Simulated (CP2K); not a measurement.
CP2K is run on VAg₂AsO₆ (P-1, 20 atoms in the cell), and the run fails. The aim is a self-consistent single point with DFT LDA (Pade form), GPW, DZVP-MOLOPT-SR-GTH basis, GTH-PADE potentials (GTH_POTENTIALS).

Cell that was meant: a = 6.5357 Å, b = 6.5374 Å, c = 7.2062 Å, α = 91.66°, β = 116.09°, γ = 90.04°.

Part of the input:

```
    &END QS
    &MGRID
      CUTOFF 600
      REL_CUTOFF 10
      NGRIDS 5
    &END MGRID
    &SCF
```

The program printed (abridged):

```
 SCF WAVEFUNCTION OPTIMIZATION

  Step     Update method      Time    Convergence         Total energy    Change
     1 NoMix/Diag. 0.30E+00      -   144.16649417      -496.6253618224 -4.97E+02
     2 Broy./Diag. 0.30E+00      -    11.17666720      -485.7315090623  1.09E+01
     3 Broy./Diag. 0.30E+00      -     9.04482527      -494.7058843095 -8.97E+00
     4 Broy./Diag. 0.30E+00      -     3.79902117      -497.7522747533 -3.05E+00
     5 Broy./Diag. 0.30E+00      -     6.33518065      -497.5289275305  2.23E-01
     6 Broy./Diag. 0.30E+00      -     5.93948932      -497.1228430851  4.06E-01
   [... 90 lines left out ...]
    97 Broy./Diag. 0.30E+00      -     0.00293303      -496.9551121751  1.48E-03
    98 Broy./Diag. 0.30E+00      -     0.01757673      -496.9598298343 -4.72E-03
    99 Broy./Diag. 0.30E+00      -     0.05280833      -497.2630841199 -3.03E-01
   100 Broy./Diag. 0.30E+00      -     0.05559184      -497.2420147134  2.11E-02
  Leaving inner SCF loop after reaching   100 steps.

  Overlap energy of the core charge distribution:               0.00000112863205
  Self energy of the core charge distribution:              -1013.06237116872660
  Core Hamiltonian energy:                                    295.59390149401185
   [... lines left out ...]
  Total energy:                                              -497.24201471341894
   [... lines left out ...]
 * [ABORT]                                                                     *
 *  \___/     SCF run NOT converged. To continue the calculation regardless,   *
 *    |             please set the keyword IGNORE_CONVERGENCE_FAILURE.         *
 *  O/|                                                                        *
 * /| |                                                                        *
 * / \                                                            qs_scf.F:702 *
 *******************************************************************************

 ===== Routine Calling Stack =====

            4 scf_env_do_scf
            3 qs_energies
            2 qs_forces
            1 CP2K
Abort(1) on node 0 (rank 0 in comm 0): application called MPI_Abort(MPI_COMM_WORLD, 1) - process 0
```

Task: What caused this, and what should be changed?

Result: The fault is a REL_CUTOFF that is too low. It decides which level of the multigrid each product of Gaussians is put on, and at 10 Ry many land on grids too coarse to resolve them, although the finest grid (CUTOFF 600) is unchanged. To fix it, raise REL_CUTOFF to 60 Ry. The run ended unconverged after 100 iterations.

An input that runs soundly differs in these lines (not the only fix; some lines may just follow from the change or write a value another way):
```diff
-      REL_CUTOFF 10
+      REL_CUTOFF 60
```

With that input, the run converged in 23 iterations: free energy E − TS -13496.3423 eV; top of the valence band (on the code's own zero) 3.38 eV; gap on the k-point mesh 1.40 eV; pressure -11.05 GPa; largest force (vector length) 1.768 eV/Å (DFT LDA (Pade form), GPW, DZVP-MOLOPT-SR-GTH basis, GTH-PADE potentials (GTH_POTENTIALS)).

On the sound input: the starting cell comes from a database of computed structures (which also holds hypothetical and non-ambient phases and stackings), without a prior relaxation at this level. Values carry the incompleteness of an atom-centred basis. With a pressure of about -11 GPa the cell is away from its equilibrium volume at this level. Forces in this geometry exceed 1 eV/Å.
